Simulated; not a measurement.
A structure of C (hexagonal diamond (lonsdaleite) start, 16-atom cell) (held in this type by symmetry, stable or not) off equilibrium:

```xyz
16
Lattice="-2.5033 0.0000 -4.1690 2.5033 0.0000 -4.1690 2.5033 -4.3358 0.0000" Properties=species:S:1:pos:R:3 pbc="T T T"
C      1.2516    -0.7226    -3.9063
C     -1.2516    -0.7226    -3.9063
C      2.5033    -2.8906    -3.9063
C      0.0000    -2.8906    -3.9063
C      0.0000    -1.4453    -4.4317
C      2.5033    -1.4453    -4.4317
C      1.2516    -3.6132    -4.4317
C      3.7550    -3.6132    -4.4317
C      0.0000    -1.4453    -5.9908
C      0.0000    -1.4453    -1.8218
C      1.2516    -3.6132    -5.9908
C      1.2516    -3.6132    -1.8218
C      1.2516    -0.7226    -2.3472
C      1.2517    -0.7226    -6.5161
C      2.5033    -2.8906    -2.3472
C      2.5033    -2.8906    -6.5161
```

Computed with PBE (plane waves to 420 eV, PAW). Spin–orbit coupling is left out. Its k-point mesh 4×4×4, Fermi–Dirac width 0.01 eV.

Task: What forces act on the atoms (eV/Å, in the order given), and what is the pressure?

Result: 
| atom | Fx | Fy | Fz |
|---|---|---|---|
| C1 | 0.000 | 0.000 | -0.073 |
| C2 | 0.000 | 0.000 | -0.073 |
| C3 | 0.000 | 0.000 | -0.073 |
| C4 | 0.000 | 0.000 | -0.073 |
| C5 | 0.000 | 0.000 | 0.073 |
| C6 | 0.000 | 0.000 | 0.073 |
| C7 | 0.000 | 0.000 | 0.073 |
| C8 | 0.000 | 0.000 | 0.073 |
| C9 | 0.000 | 0.000 | -0.073 |
| C10 | 0.000 | 0.000 | -0.073 |
| C11 | 0.000 | 0.000 | -0.073 |
| C12 | 0.000 | 0.000 | -0.073 |
| C13 | 0.000 | 0.000 | 0.073 |
| C14 | 0.000 | 0.000 | 0.073 |
| C15 | 0.000 | 0.000 | 0.073 |
| C16 | 0.000 | 0.000 | 0.073 |

Pressure: 4.08 GPa.
